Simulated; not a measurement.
Start from Mo in the bcc (W type) structure (space group Im-3m, No. 229; a = 3.1608 Å).

The other end (x = 1) is W in the bcc (W type) structure (space group Im-3m, No. 229): 16.13 Å³/atom, gap zero.

All numbers come from PBE, no spin-orbit coupling, earlier PAW set.

Base values:

The band gap comes out as zero.

One thing is altered: W replaces 25.0 % of the Mo, ordered in a cell of 4 atoms (starting symmetry Cmmm) and fully relaxed.

Tabulated Pauling electronegativity and covalent radius: Mo 2.16, 1.54 Å; W 2.36, 1.62 Å.

Starting cell:

```yaml
crystal:
  lattice:
    - [-1.58326, 1.58326, -1.58326]
    - [1.58326, -1.58326, -1.58326]
    - [-6.33304, -6.33304, 0.00000]
  atoms:
    - { symbol: Mo, position: [0.00000, 0.00000, 0.00000] }
    - { symbol: W, position: [0.50000, 0.50000, 0.75000] }
    - { symbol: Mo, position: [0.00000, 0.00000, 0.50000] }
    - { symbol: Mo, position: [0.50000, 0.50000, 0.25000] }
```

Q: Predict the new deviation of the volume from the linear and band gap.

A: The deviation of the volume from the linear (Vegard-type) interpolation amounts to 0.0 %; the band gap is still zero.

Each cell is one ordered arrangement of few atoms, which overstates ordering effects compared with a random alloy. Stability against distortions was not tested. All final runs are without spin polarisation.
